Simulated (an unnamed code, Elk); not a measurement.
An Elk input for a self-consistent single point of CrBW (Fmmm, 6 atoms in the cell) (DFT, LDA (PW92), all-electron FP-LAPW, Elk's shipped species files, APW+lo basis with extra local orbitals):

```
tasks
  0

tforce
  .true.

rgkmax
  7.5

gmaxvr
  18.0

lmaxapw
  10

lmaxo
  8

nxlo
  2

lorbcnd
  .true.

lradstp
  2

nrmtscf
  2.0

rmtscf
  0.81

lmaxi
  4

swidth
  0.00367493

maxscl
  100

avec
    0.0000000000    7.1663138961    7.2653733396
    4.3315073907    0.0000000000    7.2653733396
    4.3315073907    7.1663138961    0.0000000000

atoms
  3
  'Cr.in'
  2
  0.3289300000  0.6710700000  0.3289300000    0.0 0.0 0.0
  0.6710700000  0.3289300000  0.6710700000    0.0 0.0 0.0
  'B.in'
  2
  0.7500000000  0.7500000000  0.7500000000    0.0 0.0 0.0
  0.2500000000  0.2500000000  0.2500000000    0.0 0.0 0.0
  'W.in'
  2
  0.1657000000  0.1657000000  0.8343000000    0.0 0.0 0.0
  0.8343000000  0.8343000000  0.1657000000    0.0 0.0 0.0

ngridk
  6 6 6
```

Q: Write the same calculation as an input for the unnamed code.

A: This is the input that was run; spellings and numerical settings could be chosen otherwise.

Unnamed-code input:
```yaml
crystal:
  lattice:
    - [0.000000, 3.792250, 3.844670]
    - [2.292135, 0.000000, 3.844670]
    - [2.292135, 3.792250, 0.000000]
  atoms:
    - { symbol: Cr, position_ang: [2.292135, 2.494770, 3.844670] }
    - { symbol: Cr, position_ang: [2.292135, 5.089730, 3.844670] }
    - { symbol: B, position_ang: [3.438203, 5.688375, 5.767005] }
    - { symbol: B, position_ang: [1.146068, 1.896125, 1.922335] }
    - { symbol: W, position_ang: [2.292135, 3.792250, 1.274124] }
    - { symbol: W, position_ang: [2.292135, 3.792250, 6.415216] }
kpoints:
  mp_grid: { grid: [6, 6, 6] }
hamiltonian:
  xc: lda
  pseudopotentials: { paw: { folder: ./paw }, kind: paw }
scf:
  occupations: { method: fermi_dirac, width: 0.1 eV }
output:
  forces: true
  eigenvalues: true
  stress: true
```

Basis settings and potentials, where a program has them, do not carry over. This input uses DFT, LDA (PW92), plane waves, PAW files made with PBE. LDA parametrisations can differ slightly between programs.

The starting cell comes from a database of computed structures (which also holds hypothetical and non-ambient phases and stackings), without a prior relaxation at this level.
